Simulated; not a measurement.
Band offsets of HgS less MgSe at a (001) junction, both in the zinc blende type (MgSe and HgS held in this type, which need not be the stable form) on the lattice of MgSe, left-cation interfaces, from a 6/6 superlattice relaxed at PBE. Every level ran on that geometry; hybrids on coarser meshes.

Levels used, each named beside its values: PBE (plane waves to 420 eV, PAW); HSE06 (plane waves to 420 eV, PAW); HSE06 with spin-orbit coupling (plane waves to 420 eV, PAW). Geometries and values that name no level are of the first. Values not marked SOC have no spin–orbit coupling. Its k-point mesh 7×7×1, Fermi–Dirac width 0.01 eV. HSE06 ran on meshes of its own (5×5×4, 4×4×1, 4×4×3); its edges and gaps are taken over the mesh and over extra points off it, mostly where PBE has its edges.

```csv
level,valence offset (eV),conduction offset (eV),alignment
HSE06,+0.77,-2.43,–
HSE06+SOC,+0.68,-2.40,type I
```
